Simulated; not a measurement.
DFT, PBE, plane waves, the program's default PAW files: fcc Cu, atoms displaced, 4 atoms. Basis and mesh were picked for this test and aren't claimed converged.

```yaml
cell: 3.62, 3.62, 3.62 Å; 90, 90, 90°
distance_to_the_nearest_atom: 2.51 to 2.53 Å
task: single point
k mesh: 10×10×10
hamiltonian.xc: pbe
kind_of_files: paw
scf.occupations.method: fermi_dirac
scf.occupations.width: 0.1 eV
output.forces: true
accuracy: medium (default)
basis.precision: auto (default)
basis.xc_grid: 2 (default)
scf.eigensolver.kind: auto (default)
scf.mixing.algorithm: auto (default)
scf.mixing.preconditioner: auto (default)
scf.convergence.dr2_threshold: 1e-07 (default)
scf.lower_state_search: light (default)
k-points after symmetry: 504
bands_at_the_start: 43
electrons: 76
plane waves at Γ: 925
cutoff (eV): 420
FFT grid: 25×25×25
symmetry_operations: 1
```

Machine: one whole node, Arm Neoverse V2, 96 cores on 1 socket, no SMT, 1 L3 cache group.

Times are wall-clock medians of two to five runs, from launch to exit, with nothing else on the machine. Unless noted, each process is bound to its own block of adjacent cores. The build: release build for Arm (Neoverse V2), one process with threads; another build can shift the numbers. Scratch files lie in a memory file system.

All on 32 threads. The candidates, on 32 cores each, agree within 1.0 meV/atom in energy, 10 meV/Å in forces (largest component):
A. --max-ram 7720MiB
B. --max-ram 2310MiB
C. --max-ram 3130MiB
D. --max-ram 4230MiB
E. --max-ram 1710MiB
F. --max-ram 200GiB
G. --max-ram 5710MiB

**Question.** Which would you take for the shortest time to solution?

**Answer.** F and G and A, level at 2.8 s, with D and C close behind at 3.0 s. At the other end E takes 4.0× as long.

| candidate | wall time | repeats | SCF iterations |
|---|---|---|---|
| F | 2.8 s | 3 runs within 1 % | 6 |
| G | 2.8 s | 3 runs within 1 % | 6 |
| A | 2.8 s | 3 runs within 1 % | 6 |
| D | 3.0 s | 3 runs within 1 % | 6 |
| C | 3.0 s | 3 runs within 1 % | 6 |
| B | 3.2 s | 3 runs within 1 % | 6 |
| E | 11 s | 3 runs within 2 % | 7 |

From the slowest to the fastest: The largest move is in band solves (diag): 7.3 s to 2.0 s. The plan models 1.7 GiB in the first run and 2.2 GiB in the second, and the runs differ in these notices: shell_response_left_out, slots_ram_shed. What the program resolved moves too: eigensolver slots from 6 to 32, band solver from davidson to band_cg. In the fastest run the program took: scf.mixing.algorithm MSR1, scf.mixing.preconditioner Kerker, scf.eigensolver.kind band_cg, --slots 32, --kpoint-pools 1.

Keys are those of the program.
